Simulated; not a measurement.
Base system: ZnS in the wurtzite structure (space group P6_3mc, No. 186).

```
CELL_PARAMETERS angstrom
      3.84514     0.00000     0.00000
     -1.92257     3.32999     0.00000
      0.00000     0.00000     6.30573
ATOMIC_POSITIONS crystal
  Zn 0.66667 0.33333 0.99985
  Zn 0.33333 0.66667 0.49985
  S  0.66667 0.33333 0.62535
  S  0.33333 0.66667 0.12535
```

Cartesian axes are those of the cell as printed.

Method: PBE, PAW, 420 eV (no spin-orbit coupling), earlier PAW set.

Before the change:

* **Band gap**: 2.07 eV

One thing is altered: a free-standing slab of 3 layers (12 atoms, 4 a layer) is cut normal to the y axis, with 15 Å of vacuum and the in-plane cell held at bulk.

Estimate the effect on the excess energy per area of both faces.

The excess energy per area of both faces (slab less bulk energy over the cell's area: twice a surface energy) amounts to 0.75 J/m².

Estimate the effect on the band gap.

The band gap grows by 0.16 eV, from 2.07 eV to 2.23 eV.

The excess energy carries the mismatch between the slab's and the bulk's meshes. Stability against distortions was not tested.
